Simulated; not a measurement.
We consider antifluorite Na2O, described by PBE-D4 (PAW).

Settings: plane-wave cutoff 520 eV, 10×10×10 k mesh, Fermi–Dirac smearing 0.01 eV, scalar-relativistic PAW data made under PBE.

The direct gap at Γ against volume; x = 100 ln(V/14.347 Å³). One gap is withheld.

```tsv
V (Å³/atom)	x	gap (eV)
13.486	-6.19	?
13.773	-4.08	2.116
14.060	-2.02	2.034
14.347	0.00	1.955
14.634	1.98	1.881
14.921	3.92	1.809
15.208	5.83	1.741
```

Fit a straight line to the rows shown, give the volume deformation potential and predict the withheld gap.

Means of the 6 rows: x̄ = 0.938, ȳ = 1.9227 eV. Σ(x − x̄)(y − ȳ) = -2.6009 and Σ(x − x̄)² = 68.720, so the slope is -0.0378 eV per unit of x, and dE_g/d ln V = -3.8 eV. At x = -6.19: 1.9227 + (-0.0378) × (-6.19 − (0.938)) = 2.192 eV. The run gives 2.201 eV, 0.009 eV above the line, as the curve bends the same way over all rows.
